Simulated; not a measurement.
Consider a (001) superlattice of 4 unit cells of LaScO3 and 4 of KTaO3 (both in the cubic perovskite type), in-plane lattice that of LaScO3; the cell holds La4O24Sc4K4Ta4 (LaScO3 held in this type, which need not be the stable form; untilted, as the cell's symmetry holds it, where a distortion can lie lower; ending in P4mm with a mean c/a of 1.02, so no longer cubic).

Level of theory: PBE (plane waves to 420 eV, PAW). Scalar-relativistic, without spin–orbit coupling; the runs are not spin-polarised. Its k-point mesh 9×9×1, Fermi–Dirac width 0.05 eV.

Q: Predict its period.

A: 
* **period**: 33.34 Å
* **in-plane lattice vector**: 4.071 Å
* **strain of bulk KTaO3 held on this lattice, in plane and along the normal**: +1.15 %, then -0.41 %
* **band offsets**: not given, since the middle of a layer isn't like its bulk (the averaged potential bends, or planes rumple or pair)
